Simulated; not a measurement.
A geometry from early in the relaxation of H on the 1x1 (110) surface of bcc Ta, one in a 3x3 cell, started at the site 'hollow Ta-Ta-Ta'.

```
CELL_PARAMETERS angstrom
      8.62309     0.00000     0.00000
     -2.87436     8.12993     0.00000
      0.00000     0.00000    26.50000
ATOMIC_POSITIONS crystal
  Ta 0.16667 0.16667 0.37116
  Ta 0.16667 0.50000 0.37116
  Ta 0.16667 0.83333 0.37116
  Ta 0.50000 0.16667 0.37116
  Ta 0.50000 0.50000 0.37116
  Ta 0.50000 0.83333 0.37116
  Ta 0.83333 0.16667 0.37116
  Ta 0.83333 0.50000 0.37116
  Ta 0.83333 0.83333 0.37116
  Ta 0.00000 0.00000 0.45545
  Ta 0.00000 0.33333 0.45545
  Ta 0.00000 0.66667 0.45545
  Ta 0.33333 0.00000 0.45545
  Ta 0.33333 0.33333 0.45545
  Ta 0.33333 0.66667 0.45545
  Ta 0.66667 0.00000 0.45545
  Ta 0.66667 0.33333 0.45545
  Ta 0.66667 0.66667 0.45545
  Ta 0.16667 0.16667 0.54455
  Ta 0.16667 0.50000 0.54455
  Ta 0.16667 0.83333 0.54455
  Ta 0.50000 0.16667 0.54455
  Ta 0.50000 0.50000 0.54455
  Ta 0.50000 0.83333 0.54455
  Ta 0.83333 0.16667 0.54455
  Ta 0.83333 0.50000 0.54455
  Ta 0.83333 0.83333 0.54455
  Ta 0.00000 0.00000 0.62884
  Ta 0.00000 0.33333 0.62884
  Ta 0.00000 0.66667 0.62884
  Ta 0.33333 0.00000 0.62884
  Ta 0.33333 0.33333 0.62884
  Ta 0.33333 0.66667 0.62884
  Ta 0.66667 0.00000 0.62884
  Ta 0.66667 0.33333 0.62884
  Ta 0.66667 0.66667 0.62884
  H  0.12500 0.20833 0.66960
```

Slab: 37 atoms, 6.8 Å thick at the start under the adsorbate (thin: gaps and levels are the slab's own); k 4x4x1, smearing 0.1 eV, dipole-corrected; one frame; start symmetry kept, larger cells not searched; no spin, no spin-orbit, no U, no dispersion correction.

Which of the free atoms feel forces over three tenths of the largest with PBE, and what are they? Held atoms (counted from 1): 1, 2, 3, 4, 5, 6, 7, 8, 9, 10, 11, 12, 13, 14, 15, 16, 17, 18.



```json
[
 {"atom": "Ta31", "Fx (eV/Å)": "0.30", "Fy": "-0.21", "Fz": "-0.06"},
 {"atom": "Ta28", "Fx (eV/Å)": "0.10", "Fy": "0.07", "Fz": "0.34"},
 {"atom": "Ta32", "Fx (eV/Å)": "-0.03", "Fy": "-0.12", "Fz": "0.34"},
 {"atom": "Ta23", "Fx (eV/Å)": "0.09", "Fy": "0.10", "Fz": "-0.26"},
 {"atom": "Ta27", "Fx (eV/Å)": "-0.06", "Fy": "-0.11", "Fz": "-0.26"},
 {"atom": "H37", "Fx (eV/Å)": "-0.13", "Fy": "0.09", "Fz": "-0.10"},
 {"atom": "Ta19", "Fx (eV/Å)": "0.04", "Fy": "-0.03", "Fz": "-0.14"},
 {"atom": "Ta26", "Fx (eV/Å)": "-0.03", "Fy": "0.02", "Fz": "-0.11"},
 {"atom": "Ta30", "Fx (eV/Å)": "-0.09", "Fy": "0.05", "Fz": "0.05"},
 {"atom": "Ta35", "Fx (eV/Å)": "-0.08", "Fy": "0.07", "Fz": "0.05"}
]
```
